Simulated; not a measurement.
A geometry from early in the relaxation of the (11-20) surface of wurtzite InN in its 1x1 cell (cut with top plane 2 In + 2 N, bottom plane 2 In + 2 N), outermost plane spacing 1.79 Å in the ideal cut.

Host crystal: wurtzite InN, a metal or without a clear band gap (PBE, scalar-relativistic without spin-orbit coupling).

```xyz
28
Lattice="5.7873 0.0000 0.0000 0.0000 6.2021 0.0000 0.0000 0.0000 27.0000" Properties=species:S:1:pos:R:3 pbc="T T T"
In     2.9516     0.9072     8.2617
In     5.8453     5.2949     8.2617
N      2.1684     5.1420     8.0778
N      5.0621     1.0601     8.0778
In     2.8575     4.1652     9.8774
In     5.7511     2.0368     9.8774
N      2.1594     2.0951     9.9161
N      5.0531     4.1070     9.9161
In     2.8869     1.0308    11.6997
In     5.7805     5.1712    11.6997
N      2.1839     5.1675    11.7111
N      5.0776     1.0346    11.7111
In     2.8852     4.1379    13.5000
In     5.7789     2.0642    13.5000
N      2.1873     2.0653    13.5000
N      5.0809     4.1367    13.5000
In     2.8869     1.0308    15.3003
In     5.7805     5.1712    15.3003
N      2.1839     5.1675    15.2889
N      5.0776     1.0346    15.2889
In     2.8575     4.1652    17.1226
In     5.7511     2.0368    17.1226
N      2.1594     2.0951    17.0839
N      5.0531     4.1070    17.0839
In     2.9516     0.9072    18.7383
In     5.8453     5.2949    18.7383
N      2.1684     5.1420    18.9222
N      5.0621     1.0601    18.9222
```

Set-up: 28 atoms, In14N14, 10.7 Å thick at the start; mesh 5x4x1; 0.025 eV smearing; dipole correction on; one frame; held to the start's symmetry, so lower structures may exist; no spin, no spin-orbit, no U.

Q: Which of the free atoms feel forces over three tenths of the largest in PBE, and what are they?

A: 

```
atom  Fx (eV/Å)     Fy     Fz
----  ---------  -----  -----
In1        0.30  -0.25   0.27
In2        0.30   0.25   0.27
In25       0.30  -0.25  -0.27
In26       0.30   0.25  -0.27
N3        -0.29   0.21  -0.06
N4        -0.29  -0.21  -0.06
N27       -0.29   0.21   0.06
N28       -0.29  -0.21   0.06
In5        0.05  -0.21  -0.07
In6        0.05   0.21  -0.07
In21       0.05  -0.21   0.07
In22       0.05   0.21   0.07
N7        -0.01  -0.04  -0.21
N8        -0.01   0.04  -0.21
In9       -0.03   0.07   0.19
In10      -0.03  -0.07   0.19
In17      -0.03   0.07  -0.19
In18      -0.03  -0.07  -0.19
N23       -0.01  -0.04   0.21
N24       -0.01   0.04   0.21
```
